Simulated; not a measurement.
# Mg2Sn, response to strain

Start from Mg2Sn (space group Fm-3m, No. 225; relaxed with 0.1 eV smearing).

```
Mg2Sn
1.0
    0.00000     3.40879     3.40879
    3.40879     0.00000     3.40879
    3.40879     3.40879     0.00000
Sn Mg
1 2
Cartesian
  0.00000   0.00000   0.00000
  1.70440   1.70440   1.70440
  5.11319   5.11319   5.11319
```

Cartesian axes are those of the cell as printed.

Strains are applied to the cell and any free atomic positions relax; under biaxial strain the out-of-plane vector relaxes too.

Level of theory: PBE (plane waves to 420 eV, PAW, without spin-orbit coupling).

Candidates:
(a) strain tensor (xx, yy, zz, yz, xz, xy) = (−0.96, +0.61, −0.24, −0.97, −0.21, +1.47) %
(b) biaxial strain −1.95 %, plane normal [111], relaxed out of plane
(c) biaxial strain −0.53 %, plane normal [111], relaxed out of plane

Notes on the quantities. energy relative to the base: free energy F.

Order them by energy relative to the base, highest first.

(b) biaxial strain −1.95 %, plane normal [111], relaxed out of plane (+5.9 meV/atom), (a) strain tensor (xx, yy, zz, yz, xz, xy) = (−0.96, +0.61, −0.24, −0.97, −0.21, +1.47) % (+3.6 meV/atom), (c) biaxial strain −0.53 %, plane normal [111], relaxed out of plane (+0.4 meV/atom)

No phonon test of stability was made.

The program is a quantum-chemistry and plane-wave code.
